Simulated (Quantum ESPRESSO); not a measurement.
## One base run on MoPd2 (Immm, 3 atoms in the cell) and variants with one or two settings moved

```yaml
crystal:
  lattice:
    - [-1.37353, 1.97203, 4.11381]
    - [1.37353, -1.97203, 4.11381]
    - [1.37353, 1.97203, -4.11381]
  atoms:
    - { symbol: Mo, position: [0.00000, 0.00000, 0.00000] }
    - { symbol: Pd, position: [0.33480, 0.33480, 0.00000] }
    - { symbol: Pd, position: [0.66520, 0.66520, 0.00000] }
```

Base run A: PBEsol, GBRV 1.5 ultrasoft (PBESOL) pseudopotentials (Quantum ESPRESSO), self-consistent single point.

Its settings: ecutwfc = 40 Ry; ecutrho = 320 Ry; occupations = smearing; smearing = cold; degauss = 0.019992 Ry; potentials = {Mo: mo_pbesol_v1.uspp.F.UPF, Pd: pd_pbesol_v1.4.uspp.F.UPF}; K_POINTS = automatic 10 10 10 0 0 0; conv_thr = 1e-10 Ry; mixing_beta = 0.7.

The starting cell comes from a database of computed structures (which also holds hypothetical and non-ambient phases and stackings), without a prior relaxation at this level. Spin polarisation is off. In the base run, with a pressure of about -5 GPa the cell is away from its equilibrium volume at this level.

ΔF is the free energy per atom less that of run A. A dash stands where there is no value to compare (another energy zero or no entropy term, no result, no spin, no clean gap, or a mesh too coarse for one). Total energies depend on the potentials, the functional and any Hubbard or dispersion term, so they are compared only between runs that share all of them.

Run A gave: pressure (GPa) -5.11; largest force (eV/Å) 0.035; k-points 171.

Runs:
- B: K_POINTS: automatic 10 10 10 0 0 0 → automatic 14 14 14 0 0 0
- C: lattice scaled by 0.985; ecutwfc: 40 Ry → 24 Ry; ecutrho: 320 Ry → 192 Ry
- D: conv_thr: 1e-10 Ry → 0.00073 Ry
- E: ecutwfc: 40 Ry → 20 Ry; ecutrho: 320 Ry → 160 Ry
- F: nbnd: default → 39
- G: nosym: default → true
- H: pseudopotentials: {Mo: mo_pbesol_v1.uspp.F.UPF, Pd: pd_pbesol_v1.4.uspp.F.UPF} → {Mo: mo_pbe_v1.uspp.F.UPF, Pd: pd_pbe_v1.4.uspp.F.UPF}; input_dft: default → vdw-df2-b86r [rev-vdW-DF2]
- I: occupations: smearing → tetrahedra_lin; smearing: cold → default; degauss: 0.019992 Ry → default

What does run B change against A?

The free energy goes up by 2.6 meV/atom, the pressure hardly changes (-5.11 to -5.05 GPa) and the largest force moves little (0.035 to 0.034 eV/Å).

What does run C change against A?

The free energy goes up by 2.71 eV/atom, the pressure goes from -5.11 to -167.8 GPa and the largest force goes from 0.035 to 0.143 eV/Å. The strongly negative pressure and most of the energy rise are artefacts of the far too low cutoff, as in run E at the unscaled lattice; compression alone would raise the pressure.

| run | ΔF (meV/atom) | pressure (GPa) | largest force (eV/Å) | k-points |
|---|---|---|---|---|
| A | 0.00 | -5.11 | 0.035 | 171 |
| B | 2.6 | -5.05 | 0.034 | 428 |
| C | 2712.8 | -167.82 | 0.143 | 171 |
| D | 0.98 | -5.67 | 0.286 | 171 |
| E | 10148.9 | -459.87 | 0.026 | 171 |
| F | 0.00 | -5.12 | 0.035 | 171 |
| G | 0.00 | -5.12 | 0.036 | 504 |
| H | – | 0.12 | 0.008 | 171 |
| I | 20.7 | -4.75 | 0.005 | 171 |
